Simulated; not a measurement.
The parent structure is Cu in the fcc (Cu type) structure (space group Fm-3m, No. 225).

```yaml
crystal:
  lattice:
    - [0.00000, 1.78189, 1.78189]
    - [1.78189, 0.00000, 1.78189]
    - [1.78189, 1.78189, 0.00000]
  atoms:
    - { symbol: Cu, position: [0.00000, 0.00000, 0.00000] }
```

The other end (x = 1) is Al in the fcc (Cu type) structure (space group Fm-3m, No. 225): 16.17 Å³/atom, gap zero.

Calculations: PBEsol (plane waves to 420 eV, PAW, no SOC).

Before the change:

| Property | Result |
|---|---|
| Volume per atom | 11.32 Å³ |

Modification: a fraction x = 0.5 of the Cu sites is given to Al, ordered in a cell of 4 atoms (starting symmetry C2/m) and fully relaxed.

Tabulated Pauling electronegativity and covalent radius: Cu 1.90, 1.32 Å; Al 1.61, 1.21 Å.

Starting cell:

```
CELL_PARAMETERS angstrom
      0.00000    -1.90120    -1.90120
     -1.90120    -1.90120     3.80240
     -3.80240     1.90120    -1.90120
ATOMIC_POSITIONS crystal
  Cu 0.00000 0.00000 0.00000
  Al 0.50000 0.00000 0.50000
  Cu 0.75000 0.50000 0.25000
  Al 0.25000 0.50000 0.75000
```

Question: How does this affect the volume per atom and mixing energy?

Answer: The volume per atom grows by 1.84 Å³ to 13.16 Å³; the mixing energy comes out as -0.15 eV/atom (to 0.01 eV only: unlike meshes or grids).

These are small ordered cells, not random alloys; other orderings at the same x differ. Stability against distortions was not tested. The final runs are not spin-polarised.

The program is an electronic-structure code.
